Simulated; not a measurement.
Band offset of GaAs/CdS (110) on GaAs by the potential line-up, from a (110) superlattice of 7 layers of GaAs and 7 of CdS (both in the zinc blende type), in-plane lattice that of GaAs; the cell holds Ga7As7Cd7S7 (CdS held in this type, which need not be the stable form); the substrate's cell, relaxed on its own mesh, departs from cubic by 0.1 %. Offsets are the edge of CdS less that of GaAs.

Levels used, each named beside its values: PBE (plane waves to 420 eV, PAW); HSE06 (plane waves to 420 eV, PAW). Geometries and values that name no level are of the first. Spin–orbit coupling is left out; PBE gaps are too small against experiment. Its k-point mesh 8×6×1, Fermi–Dirac width 0.01 eV. HSE06 ran on meshes of its own (5×4×5); its edges and gaps are taken over the mesh and over extra points off it, mostly where PBE has its edges.

| quantity (eV) | GaAs | CdS |
|---|---|---|
| valence edge over the bulk's mean potential (HSE06) | 1.198 | 0.595 |
| conduction edge over the same (HSE06) | 2.193 | 2.596 |

In the superlattice the mean electrostatic potential energy in CdS lies -0.617 eV against that in GaAs (PBE).

Question: Work out the offsets and the type of alignment.

Answer: Valence: 0.595 − (1.198) + (-0.617) = -1.22 eV. Conduction: 2.596 − (2.193) + (-0.617) ≈ -0.2 eV. The junction is type II (staggered).
